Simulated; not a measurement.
**Zn(O,S): Zn4OS3**

A 16-atom cell of Zn(O,S) started in the wurtzite structure, site fractions O 0.250, S 0.750, short-range order -0.11 in the first shell of the mixed sites (0 is random, a negative value favours unlike neighbours), space group Pmc2_1 at the end, an ordered arrangement that its symmetry holds.

The mixing enthalpy is taken against the end members in the wurtzite type (which need not be the stable form of ZnS), relaxed in the same cell and mesh.

Method: PBE (plane waves to 420 eV, PAW). Scalar-relativistic, without spin–orbit coupling; PBE gaps are too small against experiment. Its k-point mesh 3×4×4, Fermi–Dirac width 0.01 eV.

| Item | Value |
|---|---|
| volume per atom | 17.86 Å³ |
| S–Zn bonds | 2.349 Å on average, from 2.318 to 2.372 (24) |
| O–Zn bonds | 2.045 Å on average, from 2.039 to 2.054 (8) |
| mixing enthalpy per site of the mixed sublattice | 92 meV |
| departure of the mean lattice parameter from Vegard's line | -0.2 % |
| PBE gap over the mesh and listed points off it | 1.48 eV |
| gap bowing from this cell (PBE) | 1.4 eV |

```yaml
crystal:
  lattice:
    - [7.46767, 0.00000, 0.00000]
    - [0.00000, 6.34927, 0.00000]
    - [0.00000, 0.00000, 6.02813]
  atoms:
    - { symbol: Zn, position: [0.00000, 0.37128, 0.04309] }
    - { symbol: Zn, position: [0.50000, 0.32380, 0.98617] }
    - { symbol: Zn, position: [0.22089, 0.81783, 0.98470] }
    - { symbol: Zn, position: [0.77911, 0.81783, 0.98470] }
    - { symbol: Zn, position: [0.22089, 0.18217, 0.48470] }
    - { symbol: Zn, position: [0.77911, 0.18217, 0.48470] }
    - { symbol: Zn, position: [0.50000, 0.67620, 0.48617] }
    - { symbol: Zn, position: [0.00000, 0.62872, 0.54309] }
    - { symbol: O, position: [0.00000, 0.34369, 0.38200] }
    - { symbol: S, position: [0.50000, 0.32537, 0.37255] }
    - { symbol: S, position: [0.23145, 0.82596, 0.37540] }
    - { symbol: S, position: [0.76855, 0.82596, 0.37540] }
    - { symbol: S, position: [0.23145, 0.17404, 0.87540] }
    - { symbol: S, position: [0.76855, 0.17404, 0.87540] }
    - { symbol: S, position: [0.50000, 0.67463, 0.87255] }
    - { symbol: O, position: [0.00000, 0.65631, 0.88200] }
```
